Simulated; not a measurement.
Base system: SnO in the litharge type structure (space group P4/nmm, No. 129; a = 3.793 Å, c = 4.764 Å; layered, stacked along the Cartesian z axis). Axes: x, y, z lie along a, b, c of the conventional cell.

Calculations: r2SCAN+rVV10/PAW, spin-orbit coupling left out, earlier PAW set.

Before the change:

- Band gap = zero

Now apply this change: the cell is stretched by 4.26 % along y with no lateral relaxation, atoms relaxed at fixed cell.

**Question.** What does the calculation give for the band gap after the change?

**Answer.** The band gap becomes 0.43 eV (base: zero).

**Question.** Estimate the effect on the largest internal atomic displacement.

**Answer.** The largest internal atomic displacement amounts to 0.034 Å.

The base cell is relaxed; only the changed cell carries an imposed strain. Stability against distortions was not tested. All final runs are without spin polarisation. The zero or small gap of SnO can change with the level of theory.
